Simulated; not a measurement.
# Worked sum: formation energy of the neutral H_i + N_O in TiO2 (anatase, I4₁/amd)

Subject: the formation energy of the neutral H_i + N_O in TiO2 (anatase, I4₁/amd). Reaction: 36 TiO2 (anatase) + 1/2 H2 (gas) + 1/2 N2 (gas) → cell A + 1/2 O2 (gas).

A: a supercell of 108 sites of TiO2 (anatase, I4₁/amd) with N on an O site (1 H at 1.03 Å and 3 Ti at 2.01–2.07 Å); H off the lattice sites (1 N at 1.03 Å); the closest two of these centres are 1.0 Å apart; spin state with PBE: run without spin.

Method: PAW, neutral cells at 0 K with nuclei at rest, on structures from PBE. The program runs with its default PAW set. Other levels take these structures. The lattices are those relaxed with PBE, so at other levels the solids can be strained, which adds to the spread. Larger cells are relaxed from a start prepared with the learned potential CHGNet, on a coarser mesh till forces fall under 0.03 eV/Å, which some starts already meet. A dispersion term (D3(BJ), or D4 for r2SCAN) was computed beside these levels and is taken off wherever the name lacks it. Mesh and cell size may move defect energies by 0.1 eV or more. The value holds for the reservoirs listed; other chemical potentials shift it. Cell A has symmetry Pm and got no random move, so less symmetric positions, which may lie lower, weren't tried.

Total energies of the cells in eV, at zero smearing width. They compare only within one column; the weights balance every element.

| cell | atoms | weight | r2SCAN | r2SCAN+D4 |
|---|---|---|---|---|
| A: TiO2:H_i + N_O | 109 | +1 | -131099.23140 | -131107.27358 |
| TiO2 (anatase) | 108 | −1 | -131267.53036 | -131275.50945 |
| O2 (gas) | 2 | +1/2 | -1131.96020 | -1131.96199 |
| H2 (gas) | 2 | −1/2 | -31.88989 | -31.89041 |
| N2 (gas) | 2 | −1/2 | -769.61785 | -769.62015 |

r2SCAN: (-131099.23140) − (-131267.53036) + 1/2 × (-1131.96020) − 1/2 × (-31.88989) − 1/2 × (-769.61785) = 3.073 eV.

r2SCAN+D4: (-131107.27358) − (-131275.50945) + 1/2 × (-1131.96199) − 1/2 × (-31.89041) − 1/2 × (-769.62015) = 3.010 eV.
